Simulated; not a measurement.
Given:

```
CELL_PARAMETERS angstrom
      4.43025     0.00000     0.00000
     -2.21513     3.62604     0.00000
      0.00000     0.00000     6.89779
ATOMIC_POSITIONS crystal
  Cu 0.66668 0.33336 0.87653
  Cu 0.33332 0.66664 0.37653
  I  0.67419 0.34837 0.49847
  I  0.32581 0.65163 0.99847
```

No spin polarisation.

All numbers come from PBEsol, no SOC. Γ-centred 9×9×5 mesh, Fermi–Dirac width 0.05 eV.

### Question
Predict the band gap and valence-band top at Γ.

### Answer
The band gap is 1.04 eV and the valence-band top at Γ (three highest levels, from the VBM) is 0.00, -0.08, -0.08 eV.

With I present, leaving out spin-orbit coupling can change the band edges. The cells carry an imposed strain or load. Whether these cells are dynamically stable was not tested. All final runs are without spin polarisation. The cell was made from CuI in the wurtzite structure (space group P6_3mc, No. 186) by this change: uniaxial strain ε_xx = +5.81 %. This is not the structure that CuI has at room temperature and ambient pressure.
